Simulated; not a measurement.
Starting structure for Ag on the 1x1 (100) surface of monoclinic ZrO2 (cut with top plane 2 O), one in a 1x1 cell, started at the site 'bridge O-O (span 5.2 Å)'.

Host crystal: monoclinic ZrO2, with a band gap (PBE, scalar-relativistic without spin-orbit coupling).

```
CELL_PARAMETERS angstrom
      5.24177     0.00000     0.00000
      0.00000     5.37884     0.00000
      0.00000     0.00000    29.00000
ATOMIC_POSITIONS crystal
  O  0.19624 0.87249 0.33776
  O  0.30376 0.37249 0.33776
  Zr 0.07348 0.16444 0.37438
  Zr 0.42652 0.66444 0.37438
  O  0.74107 0.90195 0.40069
  O  0.75893 0.40195 0.40069
  O  0.24260 0.43749 0.42438
  O  0.25740 0.93749 0.42438
  Zr 0.55443 0.17422 0.45111
  Zr 0.94557 0.67422 0.45111
  O  0.66766 0.50149 0.48762
  O  0.83234 0.00149 0.48762
  O  0.16766 0.67438 0.51238
  O  0.33234 0.17438 0.51238
  Zr 0.05443 0.00165 0.54889
  Zr 0.44557 0.50165 0.54889
  O  0.74260 0.73839 0.57562
  O  0.75740 0.23839 0.57562
  O  0.24107 0.27393 0.59931
  O  0.25893 0.77393 0.59931
  Zr 0.57348 0.01144 0.62562
  Zr 0.92652 0.51144 0.62562
  O  0.69624 0.30339 0.66224
  O  0.80376 0.80339 0.66224
  Ag 0.19624 0.30339 0.72017
```

Calculation: PBE (plane waves to 420 eV, PAW).

Model: 25-atom slab, 9.4 Å thick at the start under the adsorbate (thin: gaps and levels are the slab's own), 4x4x1 mesh, Fermi-Dirac 0.01 eV, dipole correction, 12 atoms held, the rest relaxed; no symmetry held; spin-polarised, no spin-orbit, no U, no dispersion correction. Held atoms (counted from 1): 1, 2, 3, 4, 5, 6, 7, 8, 9, 10, 11, 12.

Q: Which atoms move most when this structure relaxes, how far, and what energy is gained?

A: the energy falls by 0.35 eV. The run ends with a moment of 1.0 μB a cell. At the end the host atoms nearest to Ag are two O at 2.35 and 2.63 Å, then a Zr at 3.07 Å. In PBE this final structure is, or lies within 0.03 eV of, the lowest of the starts that converged. Moves over a fifth of the largest (Å, atoms counted from 1):

| atom | Δx | Δy | Δz |
|---|---|---|---|
| Ag25 | 0.93 | 1.20 | -0.65 |

Path of the relaxation:

```csv
step,E − E_final (eV),largest force component (eV/Å)
1,0.351,0.567
3,0.268,0.142
5,0.187,0.161
7,0.112,0.170
9,0.050,0.106
11,0.012,0.088
13,0.002,0.092
15,0.000,0.009
```
